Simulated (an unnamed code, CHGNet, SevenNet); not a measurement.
# L1₂ (Cu3Au-type) Ni₃Si: formation enthalpy by level of theory

No measured value is used here.

```csv
level (code),value (eV/atom)
CHGNet 0.3.0 (CHGNet),-0.445
CHGNet-r²SCAN (CHGNet),-0.464
SevenNet-l3i5 (SevenNet),-0.455
LDA (unnamed code),(withheld)
PBE (unnamed code),-0.457
PBEsol (unnamed code),-0.530
r²SCAN (unnamed code),-0.437
HSE06 (unnamed code),(withheld)
PBE0 (unnamed code),(withheld)
```

Question: What belongs in the gaps?

Answer: 
- LDA (unnamed code), value (eV/atom): -0.549
- HSE06 (unnamed code), value (eV/atom): -0.402
- PBE0 (unnamed code), value (eV/atom): -0.420

CHGNet 0.3.0: the energies of CHGNet 0.3.0 hold corrections fitted to measured formation enthalpies. HSE06, PBE0: the run has no spin polarisation, so it can have missed a magnetic state. Each level is taken at its own relaxed cell. Cutoffs and k meshes differ between the levels. The unnamed code's density-functional and Hartree–Fock values are scalar-relativistic unless marked +SOC, with PAW data made under PBE.

Machine-learned potentials (CHGNet 0.3.0, CHGNet-r²SCAN, SevenNet-l3i5) are trained on DFT data, which may include these solids.
